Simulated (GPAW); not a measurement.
# σxx against uniaxial strain in rock-salt CaO (space group 225): C11 (GPAW, LDA)

```
CELL_PARAMETERS angstrom
      0.00000     2.36028     2.36028
      2.32488     0.00000     2.36028
      2.32488     2.36028     0.00000
ATOMIC_POSITIONS crystal
  Ca 0.00000 0.00000 0.00000
  O  0.50000 0.50000 0.50000
```

Level of theory: LDA (Perdew-Wang 92), GPAW PAW datasets LDA (gpaw-data 1.0.1) (plane waves; GPAW). Settings: mode = pw; ecut = 1040 eV; xc = LDA; kpts = 14 14 14; mesh shift (steps) = 0 0 0; occupations.name = fermi-dirac; occupations.width = 0.01 eV; nbands = -4; convergence.density = 1e-06 e/electron; convergence.energy = 1e-06 eV/electron; convergence.bands = -2; symmetry.symmorphic = false; symmetry.tolerance = 0.0005; maxiter = 150. The cell above is the first row's. The rows stretch one cube axis (x) by the strain ε and hold the other two. Stress is positive in tension. In all rows fractional positions and the k mesh are held.

| ε (%) | σxx (GPa) |
|---|---|
| -1.5 | ? |
| -1.0 | -2.73 |
| -0.5 | -1.31 |
| 0.0 | 0.02 |
| 0.5 | 1.27 |
| 1.0 | 2.44 |
| 1.5 | 3.54 |
| 2.0 | 4.57 |

### Question
Fit σxx against ε with a parabola, and predict the withheld value at ε = -1.5.

### Answer
Least squares gives σxx = 0.016 + 2.5852·ε - 0.1552·ε². Residuals (row less fit): -0.006, 0.005, 0.004, 0.000, -0.006, -0.005, 0.004; standard error 0.006 (degrees of freedom: 4). The slope at ε = 0, 2.5852 GPa per cent, gives C11 ≈ 100 × 2.5852 = 259 GPa, for the static lattice. At the withheld row, σxx = 0.016 + 2.5852 × (-1.5) - 0.1552 × (-1.5)² = -4.211 GPa. The calculation gives -4.25 GPa, 0.039 GPa below the prediction (0.4 % of the range of σxx in the table). The row lies outside the fitted rows, so this is an extrapolation. From the scatter of the fitted rows alone, a prediction at this place has a standard error of 0.011 GPa, so the miss is 3.4 times that.

Carrying the step between the two nearest rows on in a straight line would have given -4.15, off by 0.10; series whose last step already gives the withheld value aren't shown. The reference cell has the volume at which an earlier scan in this program and functional put its minimum by a fit. The runs keep the symmetry of the cell, so they don't test it for distortions. The unstrained cell stands at a pressure of -0.02 GPa, and the constants belong to that pressure. By symmetry this strain leaves no force on the atoms; the largest in the rows is 0.000 eV/Å. Cutoffs and mesh are single choices, not tested for convergence of this quantity. Series with a scatter that would blur these digits, or in which a gap closes, are not shown. Strain series were run only where this level's volume lies within 10 % of a first guess from the measured size.

The residuals aren't random: their signs and near-equal sizes follow the pattern that a cubic term leaves after a parabola is fitted. The miss thus comes mostly from terms beyond the fitted order, not from numerical noise in single rows.
